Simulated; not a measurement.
## Metal–O bond length (Å) in related cells

A. TiO2 (anatase, I4₁/amd)
B. TiO2 (rutile, P4₂/mnm)

Computed with an electronic-structure code (plane waves, PAW), the program's default PAW set. Each column's cells are at rest at that level. No structure search was made; lower ones may exist. Atoms count as bonded under 1.18 times the sum of their covalent radii (1.35 for H and a metal); two metal atoms count in their first shell alone, and not where both have two or more other neighbours. Mean, with the range where bonds differ.

| system | PBE | r2SCAN (own geometry) |
|---|---|---|
| A | 1.965 (1.946 to 2.002) | 1.951 (1.933 to 1.986) |
| B | 1.973 (1.958 to 2.004) | 1.959 (1.948 to 1.980) |

With PBE the value of B exceeds that of A by 0.008 Å. With r2SCAN (own geometry) the value of B exceeds that of A by 0.008 Å.

The program is a code for electronic structure.
